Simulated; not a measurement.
**WSi2, response to strain**

The parent structure is WSi₂ (space group I4/mmm, No. 139; a = 3.229 Å, c = 7.870 Å; relaxed with 0.1 eV smearing). Axes: x, y, z lie along a, b, c of the conventional cell.

Strains are applied to the cell and any free atomic positions relax; under biaxial strain the out-of-plane vector relaxes too; under stress the whole cell relaxes.

Computed with plane-wave PAW DFT at the PBE level (unnamed code 420 eV), no spin-orbit coupling, earlier PAW set.

Candidates:
(a) strain tensor (xx, yy, zz, yz, xz, xy) = (+0.36, −2.83, +0.93, −0.07, +0.95, +0.90) %
(b) isotropic strain +4.34 %
(c) uniaxial stress, 5 GPa tension along z
(d) uniaxial stress, 3 GPa tension along x
(e) biaxial strain +4.10 %, plane normal [001], relaxed out of plane

Notes on the quantities. energy relative to the base: free energy F.

Problem. Order them by energy relative to the base, lowest first.

Solution. (d) uniaxial stress, 3 GPa tension along x (+1.1 meV/atom), (c) uniaxial stress, 5 GPa tension along z (+2.3 meV/atom), (a) strain tensor (xx, yy, zz, yz, xz, xy) = (+0.36, −2.83, +0.93, −0.07, +0.95, +0.90) % (+20 meV/atom), (e) biaxial strain +4.10 %, plane normal [001], relaxed out of plane (+65 meV/atom), (b) isotropic strain +4.34 % (+136 meV/atom)

Stability under load was not tested beyond the relaxation. The final runs are not spin-polarised.
